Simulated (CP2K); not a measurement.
Several settings converged on GaP (R3m, 2 atoms in the cell)

```yaml
crystal:
  lattice:
    - [3.86529, 0.00000, 0.00000]
    - [1.93265, 3.34744, 0.00000]
    - [1.93265, 1.11581, 3.15600]
  atoms:
    - { symbol: Ga, position: [0.00528, 0.00528, 0.00528] }
    - { symbol: P, position: [0.25000, 0.25000, 0.25000] }
```

Base method: PBE, GPW, DZVP-MOLOPT-SR-GTH basis, GTH-PBE potentials (GTH_POTENTIALS) (CP2K).

Base settings: CUTOFF = 600 Ry; REL_CUTOFF = 40 Ry; SMEAR/METHOD = FERMI_DIRAC; ELECTRONIC_TEMPERATURE = 232.09 K; KPOINTS/SCHEME = MONKHORST-PACK 3 3 3; XC_FUNCTIONAL = PBE; Ga/BASIS_SET = DZVP-MOLOPT-SR-GTH-q13; Ga/POTENTIAL = GTH-PBE-q13; P/BASIS_SET = DZVP-MOLOPT-SR-GTH-q5; P/POTENTIAL = GTH-PBE-q5.

**The setting basis**

Level: DFT PBE, GPW. The MOLOPT-SR sets ran with the GTH-PBE potentials of GTH_POTENTIALS, the MOLOPT-PBE sets with those of POTENTIAL_UZH, so differences between the two families are not due to the basis alone.

Moved along: Ga/BASIS_SET, P/BASIS_SET.

The second cell is the first with its lattice scaled by 0.98.

The mesh stays at the base's, so the ladder's end is converged at best in this setting alone.

The sets are ordered by size and need not be nested.

Only quantities that move along the ladder and can be compared are tabulated; the gap is left out on so coarse a mesh.

```csv
basis (functions),energy of the compressed cell less the first (meV/atom),pressure (GPa),largest difference of a force vector from the last step's (eV/Å)
SZV-MOLOPT-SR-GTH-q13; SZV-MOLOPT-SR-GTH-q5 (13),79.38,7.07,0.183
DZVP-MOLOPT-PBE-GTH-q13; DZVP-MOLOPT-PBE-GTH-q5 (38),53.02,4.05,0.009
DZVP-MOLOPT-SR-GTH-q13; DZVP-MOLOPT-SR-GTH-q5 (38),51.72,3.86,0.015
TZVP-MOLOPT-PBE-GTH-q13; TZVP-MOLOPT-PBE-GTH-q5 (51),51.22,3.84,0.004
TZV2P-MOLOPT-PBE-GTH-q13; TZV2P-MOLOPT-PBE-GTH-q5 (70),49.77,3.66,0.000
```

Coarsest basis (functions) that holds the pressure within 0.5 GPa of the last step, with all finer ones: DZVP-MOLOPT-PBE-GTH-q13; DZVP-MOLOPT-PBE-GTH-q5 (38); the step before is off by 3.4 GPa.

Coarsest basis (functions) that holds the forces within 0.01 eV/Å of the last step, with all finer ones: DZVP-MOLOPT-PBE-GTH-q13; DZVP-MOLOPT-PBE-GTH-q5 (38), only just, at 0.009 eV/Å; the MOLOPT-SR set of the same size, which ran with other potentials, is off by 0.015 eV/Å. In the base run the forces on the two atoms fail to cancel by more than this tolerance, so the ladder shows how the forces settle with the basis, not how accurate they are.

Coarsest basis (functions) that holds the energy of the compressed cell less the first within 1 meV/atom: not settled: the last two steps still differ by 1.5 meV/atom, over half the tolerance, so the ladder does not show it.

**The setting eps default**

The mesh stays at the base's, so the ladder's end is converged at best in this setting alone.

Only quantities that move along the ladder and can be compared are tabulated; the gap is left out on so coarse a mesh.

```tsv
EPS_DEFAULT	free energy less the last step's (meV/atom)
1e-07	0.91
1e-08	0.07
1e-10	0.00
1e-12	0.00
1e-14	0.00
```

Coarsest EPS_DEFAULT that holds the free energy within 0.5 meV/atom of the last step, with all finer ones: 1e-08; the step before is off by 0.91 meV/atom.

On the base run: the starting cell has typed, rounded lattice constants, without a prior relaxation at this level. Its lattice was rescaled by up to half a per cent. One atom was moved a little off its site on purpose. Values carry the incompleteness of an atom-centred basis. In the base run, with a pressure of about 4 GPa the cell is away from its equilibrium volume at this level.

Left out of this page: 2 runs of the series failed or unconverged.
